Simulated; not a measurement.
Consider HgSe in the zinc blende structure (space group F-43m, No. 216; a = 6.133 Å). Axes: x, y, z lie along the cube axes.

Level of theory: PBEsol, PAW, cutoff 420 eV, no spin-orbit coupling.

Strains are applied to the cell and any free atomic positions relax.

One change was made to it. Results:

The pressure (mean of the normal stresses, compression positive) stays 0.0 GPa; the energy is nearly the same; the band gap stays zero.

What was done to the base?
(A) tensor shear ε_xy = +1.43 %
(B) tensor shear ε_xy = +2.00 %
(C) tensor shear ε_xy = +0.29 %

C, tensor shear ε_xy = +0.29 %. For comparison, the energy relative to the base in the other runs: tensor shear ε_xy = +1.43 % gives +1.6 meV/atom; tensor shear ε_xy = +2.00 % gives +3.2 meV/atom.

With Hg present, leaving out spin-orbit coupling can change the band edges. No phonon test of stability was made. All final runs are without spin polarisation. Gaps under 0.05 eV, about the width of the smearing, are given as zero. Zinc blende HgSe is a semimetal with inverted bands, so the zero gap of the unstrained crystal is a property of the material, not an error of the functional.
